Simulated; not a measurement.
CaAlSiH, pressure series

Take CaAlSiH (space group P3m1, No. 156; a cell from a computed database, its experimental status unchecked) as the base.

```xyz
4
Lattice="4.1426 0.0000 0.0000 -2.0713 3.5876 0.0000 0.0000 0.0000 4.6993" Properties=species:S:1:pos:R:3 pbc="T T T"
Ca     0.0000     0.0000     4.6979
Al     2.0713     1.1959     2.1483
Si     0.0000     2.3917     2.6593
H      2.0713     1.1959     0.3946
```

Cell and atoms are relaxed at each pressure.

Calculations: Kohn–Sham DFT with the PBE functional, run with PAW and 420 eV plane waves, no SOC, earlier PAW set.

| pressure (GPa) | volume per atom (Å³/atom) |
|---|---|
| -2 | 18.265 |
| -1 | 17.841 |
| 0 | 17.460 |
| 0.9 | 17.142 |
| 2.1 | ? |
| 4.5 | 16.040 |
| 9 | 14.789 |

Problem. Fit the third-order Birch–Murnaghan form P(V) = (3B₀/2)[(V₀/V)^(7/3) − (V₀/V)^(5/3)]·[1 + (3/4)(B₀′ − 4)((V₀/V)^(2/3) − 1)] (squares taken in P) to the rows shown and predict the withheld row.

Solution. Least squares on the printed values gives V₀ = 17.476 Å³/atom, B₀ = 48.4 GPa, B₀′ = 1.7; this predicts 16.759 Å³/atom, and the run gives 16.747 Å³/atom, 0.012 lower.

A case with no gap was solved on a k-mesh chosen for an insulator, which is coarse for it. Load acts through the strain it causes; cell and atoms are relaxed under it. Stability against distortions was not tested. Competing high-pressure phases were not computed. The final runs are not spin-polarised.
